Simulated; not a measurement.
The reference is CdSe in the zinc blende structure (space group F-43m, No. 216).

```
CdSe
1.0
    0.00000     3.09821     3.09821
    3.09821     0.00000     3.09821
    3.09821     3.09821     0.00000
Cd Se
1 1
Direct
  0.00000   0.00000   0.00000
  0.25000   0.25000   0.25000
```

Cartesian axes are those of the cell as printed.

All numbers come from PBE (PAW, without spin-orbit coupling).

Base values:

```
Item                                Result
---------------------  -------------------
Valence-band top at Γ  0.00, 0.00, 0.00 eV
Electron mass              0.052 mₑ (at Γ)
Band gap                           0.49 eV
```

Now apply this change: biaxial strain −1.50 %, plane normal [001], relaxed out of plane (Cartesian); in-plane vectors clamped, the third vector and the atoms free.

Estimate the effect on the valence-band top at Γ.

The valence-band top at Γ (three highest levels, from the VBM) changes from 0.00, 0.00, 0.00 eV to 0.00, 0.00, -0.11 eV.

Predict the new out-of-plane strain.

The out-of-plane strain is +2.02 %.

Estimate the effect on the electron mass.

The electron mass changes from 0.052 mₑ (at Γ) to 0.058 mₑ out of plane, 0.051 mₑ in plane (at Γ).

Predict the new band gap.

The band gap falls by 0.02 eV, from 0.49 eV to 0.47 eV.

Effective masses come from finite differences of ±0.01 Å⁻¹. Gaps are read on the SCF mesh and a high-symmetry path. Whether these cells are dynamically stable was not tested.
